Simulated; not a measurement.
# Ni on the Al site (NiAl (Pm-3m) host)

Level of theory: PBE, PAW (plane waves to 420 eV). Set-up: 54-site cell; 4×4×4 shifted k-points; start: the Al site; no Hubbard U; energies good to tenths of an eV; the relaxation kept the symmetry of the starting site.

Neighbours after relaxation, in Å: of the Ni atom: Ni 2.53, Ni 2.53, Ni 2.53, Ni 2.53, Ni 2.53, Ni 2.53, Ni 2.53, Ni 2.53 (the shell may go on).

Formation energies E_f are those of the neutral cell. Chemical conditions: Al-rich (Δμ(Al) = -0.45 eV, Δμ(Ni) = -0.86 eV, bounded by Al3Ni2 (P-3m1); only phases computed here count, gases as isolated molecules at 0 K); Ni-rich (Δμ(Al) = -1.02 eV, Δμ(Ni) = -0.29 eV, bounded by Al3Ni5 (Cmmm); only phases computed here count, gases as isolated molecules at 0 K). Reference phases: Al: fcc Al, Ni: fcc Ni, ferromagnetic.

```
charge         moment (μB)  point group  largest move off a lattice site (Å)  E_f, Al-rich (eV)  E_f, Ni-rich (eV)
------  ------------------  -----------  -----------------------------------  -----------------  -----------------
0       not spin-polarised           Oh                                 0.06               1.59               0.45
```

Point groups are those of the whole cell at tolerances of 0.03 and 0.1 Å ("near" where only the looser one holds); none is given for unsettled states.

All states together cost roughly 5 core-minutes.
